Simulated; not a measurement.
# How the band gap of ScOF (P2₁/c, No. 14, 12 atoms in the cell; start mp-4661) moves with the method

No measured value is used here.

PBEsol and r²SCAN+rVV10 are each at their own relaxed cell (PBEsol 11.30, r²SCAN+rVV10 11.34 Å³/atom); the two hybrids are at the PBEsol cell.

**Question.** Put these levels in order of the band gap that they give for ScOF (P2₁/c, No. 14, 12 atoms in the cell; start mp-4661), smallest first: HSE06, PBEsol, dielectric-dependent PBEsol hybrid, r²SCAN+rVV10.

**Answer.** PBEsol (4.56 eV), r²SCAN+rVV10 (5.04 eV), HSE06 (6.45 eV), dielectric-dependent PBEsol hybrid (7.32 eV)

Computed values are for a static lattice.  Values are at the PBEsol cell; PBEsol at the level's own equilibrium cell; r²SCAN+rVV10 at the level's own relaxed cell. Cutoffs and k meshes differ between the levels. The program's density-functional and Hartree–Fock values are scalar-relativistic unless marked +SOC, with PAW data made under PBE.

A start named mp-… is a Materials Project structure, which need not be a measured phase.
